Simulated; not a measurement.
We look at the formation energy of Cu3Au (Cu3Au type, Pm-3m) from the elements. Reaction: Au (fcc) + 3 Cu (fcc) → Cu3Au (Cu3Au type). Negative: the products are lower in energy. The value is per atom of the solid.

Cu3Au (Cu3Au type, Pm-3m), 4 atoms in the cell; spin state with PBE: run without spin. Conventional cell: a = b = c = 3.7806 Å, α = β = γ = 90.00°.

The program with PAW potentials; structures come from PBE relaxations, nuclei static, no net charge. The program runs with its default PAW set. Other levels take these structures. The lattices are those relaxed with PBE, so at other levels the solids can be strained, which adds to the spread. A dispersion term (D3(BJ), or D4 for r2SCAN) was computed beside these levels and is taken off wherever the name lacks it. Spin-orbit coupling is left out.

Measured enthalpy at 298 K, from tabulated formation enthalpies: -0.07 eV/atom (as tabulated in Nepal and co-workers, 2019, arXiv:1905.09348). It holds thermal and zero-point parts that the computed values lack, which would shift all levels alike, taken here as about 0.04 eV/atom at most.

Task: Which of the levels (PBE, LDA, PBEsol, RPBE, r2SCAN) reproduces the measured value best, and by how much do the others miss?

Result: 
```tsv
Method	computed (eV/atom)	computed less measured
PBE	-0.04	0.03
LDA	-0.04	0.03
PBEsol	-0.04	0.03
RPBE	-0.04	0.03
r2SCAN	-0.04	0.03
```

PBE comes closest as the numbers stand, but a common shift within 0.04 eV/atom could hand that to LDA or PBEsol or RPBE or r2SCAN.
